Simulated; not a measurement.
The parent structure is CdSe in the zinc blende structure (space group F-43m, No. 216; a = 6.082 Å). Axes: x, y, z lie along the cube axes.

Level of theory: PBEsol/PAW, spin-orbit coupling left out.

Strains are applied to the cell and any free atomic positions relax.

One change was made to it. Results:

```csv
quantity,base,after
energy relative to the base (free energy F),0 meV/atom,+5.2 meV/atom
gap character,direct at Γ,direct at Γ
```

Problem. What was done to the base?
A. uniaxial strain ε_zz = −1.00 %
B. uniaxial strain ε_zz = −3.00 %
C. uniaxial strain ε_zz = −2.50 %
D. uniaxial strain ε_zz = −0.50 %

Solution. B, uniaxial strain ε_zz = −3.00 %. For comparison, the energy relative to the base in the other runs: uniaxial strain ε_zz = −1.00 % gives +0.6 meV/atom; uniaxial strain ε_zz = −0.50 % gives +0.1 meV/atom; uniaxial strain ε_zz = −2.50 % gives +3.6 meV/atom.

No phonon test of stability was made. Labels are those of the standard path for the cell's own space group.
